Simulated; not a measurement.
# A computed series for SiO2: pressure series

Take SiO2 in the rutile structure (space group P4_2/mnm, No. 136; a = 4.185 Å, c = 2.668 Å) as the base.

Cell and atoms are relaxed at each pressure, and the structure stays in the rutile symmetry throughout.

Calculations: r2SCAN (plane waves to 500 eV, PAW, without spin-orbit coupling), earlier PAW set.

```json
[
 {"P (GPa)": "-2.00", "V (Å³/atom)": "7.841"},
 {"P (GPa)": "-1.00", "V (Å³/atom)": "7.814"},
 {"P (GPa)": "3.01", "V (Å³/atom)": "7.713"},
 {"P (GPa)": "7.01", "V (Å³/atom)": "7.620"},
 {"P (GPa)": "15.00", "V (Å³/atom)": "7.452"},
 {"P (GPa)": "30.00", "V (Å³/atom)": "7.184"},
 {"P (GPa)": "50.00", "V (Å³/atom)": "6.891"},
 {"P (GPa)": "75.00", "V (Å³/atom)": "6.593"},
 {"P (GPa)": "100.00", "V (Å³/atom)": "6.346"}
]
```

### Question
Fit a third-order Birch–Murnaghan equation of state.

### Answer
Least squares on P(V) = (3B₀/2)[(V₀/V)^(7/3) − (V₀/V)^(5/3)]·[1 + (3/4)(B₀′ − 4)((V₀/V)^(2/3) − 1)] gives V₀ = 7.79 Å³/atom, B₀ = 310 GPa and B₀′ = 4.4.

Measured bulk modulus of stishovite (rutile-type SiO2): 309.9 GPa (room temperature; as listed in arXiv:1001.2066); the computed value is for a static lattice, so the two differ by thermal effects too.

Between the base and pressure 30 GPa the gap moves from 6.53 eV to 7.84 eV, a mean slope of 44 meV/GPa.

Load acts through the strain it causes; cell and atoms are relaxed under it. No phonon test of stability was made. Competing high-pressure phases were not computed: real stishovite distorts to the orthorhombic CaCl2 type under strong compression, so the rows at the highest pressures describe a rutile structure held by symmetry.

The program is an electronic-structure code.
